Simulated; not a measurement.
This concerns the formation energy of BP (Pnma) from the elements. Reaction: B (R-3m) + P (black phosphorus) → BP (Pnma). The sign is products less reactants. The value is per atom of the solid.

BP (Pnma), 8 atoms in the cell; this is a structure built by hand that this text hasn't matched to a measured one, k-point mesh 12×10×4 on the run's own vectors.
```
BP
1.0
    0.00000     3.21403     0.00000
    0.00000     0.00000     5.36313
    6.20491     0.00000     0.00000
B P
4 4
Direct
  0.25000   0.39953   0.16279
  0.75000   0.89953   0.33721
  0.75000   0.60047   0.83721
  0.25000   0.10047   0.66279
  0.25000   0.39276   0.83796
  0.75000   0.89276   0.66204
  0.75000   0.60724   0.16204
  0.25000   0.10724   0.33796
```

B (R-3m), 12 atoms in the cell, k-point mesh 8×8×8 on the run's own vectors. Conventional cell: a = b = 4.8609 Å, c = 12.4623 Å, α = β = 90.00°, γ = 120.00°.

P (black phosphorus, Cmce), 4 atoms in the cell, k-point mesh 10×8×10 on the run's own vectors. Conventional cell: a = 3.323 Å, b = 10.194 Å, c = 4.161 Å, α = 90.00°, β = 90.00°, γ = 90.00°.

All numbers come from an electronic-structure code, plane waves with PAW, the program's default PAW set, cutoff 500 eV. The structures are at rest with PBE+D3(BJ); other levels are single points on them. Neutral cells; Fermi-Dirac smearing of at most 0.05 eV in the solids, energies taken to zero width. The lattices are those relaxed with PBE+D3(BJ), so at other levels the solids can be strained. A dispersion term (D3(BJ), or D4 for r2SCAN) was computed beside these levels and is taken off wherever the name lacks it. Static lattices, no vibrational contributions. The structures are the rest points that the relaxations reached, not proven lowest.

### Question
Give the value at the level r2SCAN.

### Answer
-0.21 eV/atom, for B (R-3m) + P (black phosphorus) → BP (Pnma).
